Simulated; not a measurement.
By hand: reaction energy

This concerns the reaction energy. Reaction: 2 B6P (R-3m) → 2 BP (zinc blende) + 10 B (R-3m). Negative: the products are lower in energy.

BP (zinc blende, F-43m), 2 atoms in the cell. Conventional cell: a = 4.548 Å, b = 4.548 Å, c = 4.548 Å, α = 90.00°, β = 90.00°, γ = 90.00°.

B6P (R-3m), 14 atoms in the cell; this is a cell whose start was taken from, or built on, an entry of a structure database, and that this text hasn't matched to a measured one. Conventional cell: a = 5.994 Å, b = 5.994 Å, c = 11.851 Å, α = 90.00°, β = 90.00°, γ = 120.00°.

Method: PAW, neutral cells at 0 K with nuclei at rest, on structures from PBE. The program runs with its PAW set soft_1. Other levels take these structures. The lattices are those relaxed with PBE, so at other levels the solids can be strained. A dispersion term (D3(BJ), or D4 for r2SCAN) was computed beside these levels and is taken off wherever the name lacks it.

Total energies of the cells in eV, at zero smearing width. They compare only within one column; the weights balance every element.

```json
[
 {"cell": "BP (zinc blende)", "atoms": "2", "weight": "+12/5", "r2SCAN": "-916.68773"},
 {"cell": "B (R-3m)", "atoms": "12", "weight": "+1", "r2SCAN": "-1878.64557"},
 {"cell": "B6P (R-3m)", "atoms": "14", "weight": "−6/5", "r2SCAN": "-3401.53892"}
]
```

r2SCAN: 12/5 × (-916.68773) + (-1878.64557) − 6/5 × (-3401.53892) = 3.151 eV; dividing by 6/5 gives 2.63 eV.

What follows from the r2SCAN value: Per mole of the reaction as written, 2.625 eV × 96.485 = 253.3 kJ.
